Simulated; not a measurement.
Start of a relaxation of (MgTe)7/(HgSe)7 zinc blende (110) superlattice on HgSe (MgTe held in this type, which need not be the stable form):

```yaml
crystal:
  lattice:
    - [4.42790, 0.00000, 0.00000]
    - [0.00000, 6.25722, 0.00000]
    - [0.00000, 0.00000, 31.96019]
  atoms:
    - { symbol: Mg, position: [0.00000, 0.00000, 0.00000] }
    - { symbol: Te, position: [0.50000, 0.25000, 0.00000] }
    - { symbol: Mg, position: [0.50000, 0.50000, 0.07358] }
    - { symbol: Te, position: [0.00000, 0.75000, 0.07358] }
    - { symbol: Mg, position: [0.00000, 0.00000, 0.14717] }
    - { symbol: Te, position: [0.50000, 0.25000, 0.14717] }
    - { symbol: Mg, position: [0.50000, 0.50000, 0.22076] }
    - { symbol: Te, position: [0.00000, 0.75000, 0.22076] }
    - { symbol: Mg, position: [0.00000, 0.00000, 0.29434] }
    - { symbol: Te, position: [0.50000, 0.25000, 0.29434] }
    - { symbol: Mg, position: [0.50000, 0.50000, 0.36793] }
    - { symbol: Te, position: [0.00000, 0.75000, 0.36793] }
    - { symbol: Mg, position: [0.00000, 0.00000, 0.44151] }
    - { symbol: Te, position: [0.50000, 0.25000, 0.44151] }
    - { symbol: Hg, position: [0.50000, 0.50000, 0.51294] }
    - { symbol: Se, position: [0.00000, 0.75000, 0.51294] }
    - { symbol: Hg, position: [0.00000, 0.00000, 0.58221] }
    - { symbol: Se, position: [0.50000, 0.25000, 0.58221] }
    - { symbol: Hg, position: [0.50000, 0.50000, 0.65148] }
    - { symbol: Se, position: [0.00000, 0.75000, 0.65148] }
    - { symbol: Hg, position: [0.00000, 0.00000, 0.72076] }
    - { symbol: Se, position: [0.50000, 0.25000, 0.72076] }
    - { symbol: Hg, position: [0.50000, 0.50000, 0.79003] }
    - { symbol: Se, position: [0.00000, 0.75000, 0.79003] }
    - { symbol: Hg, position: [0.00000, 0.00000, 0.85930] }
    - { symbol: Se, position: [0.50000, 0.25000, 0.85930] }
    - { symbol: Hg, position: [0.50000, 0.50000, 0.92857] }
    - { symbol: Se, position: [0.00000, 0.75000, 0.92857] }
```

Level of theory: PBE (plane waves to 420 eV, PAW). No spin–orbit coupling. Its k-point mesh 7×5×1, Fermi–Dirac width 0.01 eV.

Held fixed: cell quantities a, b, angles; free forces relaxed under 0.02 eV/Å.

Question: What does it relax into, and how much energy is released?

Answer: The energy falls by 0.286 eV, and the end has space group Pmm2, which the start had and the run cannot lower.

```yaml
crystal:
  lattice:
    - [4.42790, 0.00000, 0.00000]
    - [0.00000, 6.25722, 0.00000]
    - [0.00000, 0.00000, 32.13605]
  atoms:
    - { symbol: Mg, position: [0.00000, 0.97269, 0.99503] }
    - { symbol: Te, position: [0.50000, 0.23945, 0.99953] }
    - { symbol: Mg, position: [0.50000, 0.48159, 0.07290] }
    - { symbol: Te, position: [0.00000, 0.74796, 0.07122] }
    - { symbol: Mg, position: [0.00000, 0.97927, 0.14601] }
    - { symbol: Te, position: [0.50000, 0.24545, 0.14674] }
    - { symbol: Mg, position: [0.50000, 0.48093, 0.22076] }
    - { symbol: Te, position: [0.00000, 0.74709, 0.22076] }
    - { symbol: Mg, position: [0.00000, 0.97927, 0.29550] }
    - { symbol: Te, position: [0.50000, 0.24545, 0.29477] }
    - { symbol: Mg, position: [0.50000, 0.48159, 0.36861] }
    - { symbol: Te, position: [0.00000, 0.74796, 0.37029] }
    - { symbol: Mg, position: [0.00000, 0.97269, 0.44648] }
    - { symbol: Te, position: [0.50000, 0.23945, 0.44198] }
    - { symbol: Hg, position: [0.50000, 0.50604, 0.51321] }
    - { symbol: Se, position: [0.00000, 0.75725, 0.51486] }
    - { symbol: Hg, position: [0.00000, 0.01732, 0.58266] }
    - { symbol: Se, position: [0.50000, 0.26510, 0.58335] }
    - { symbol: Hg, position: [0.50000, 0.51713, 0.65209] }
    - { symbol: Se, position: [0.00000, 0.76625, 0.65172] }
    - { symbol: Hg, position: [0.00000, 0.01543, 0.72076] }
    - { symbol: Se, position: [0.50000, 0.26554, 0.72076] }
    - { symbol: Hg, position: [0.50000, 0.51713, 0.78942] }
    - { symbol: Se, position: [0.00000, 0.76625, 0.78979] }
    - { symbol: Hg, position: [0.00000, 0.01732, 0.85885] }
    - { symbol: Se, position: [0.50000, 0.26510, 0.85816] }
    - { symbol: Hg, position: [0.50000, 0.50604, 0.92830] }
    - { symbol: Se, position: [0.00000, 0.75725, 0.92665] }
```
